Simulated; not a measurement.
# NbN (P-6m2, No. 187)

Level of theory: PBE (PAW).

Run with plane-wave cutoff 520 eV, 24×24×20 k mesh (along the axes of the cell as run), Fermi–Dirac smearing 0.05 eV, no spin polarisation, scalar-relativistic PAW data made under PBE.

Cell (relaxed at this level):

```yaml
crystal:
  lattice:
    - [2.96121, 0.00000, 0.00000]
    - [-1.48061, 2.56448, 0.00000]
    - [0.00000, 0.00000, 2.88224]
  atoms:
    - { symbol: Nb, position: [0.66667, 0.33333, 0.50000] }
    - { symbol: N, position: [0.33333, 0.66667, 0.00000] }
```

For NbN (P-6m2, No. 187), the bulk modulus is 312 GPa.

Note: the bulk modulus is −V dP/dV from two relaxed cells at ±2 % in volume.

The computed numbers hold no vibrational or temperature effects.

Cost on a shared machine: about 50 core-seconds (a rough figure).
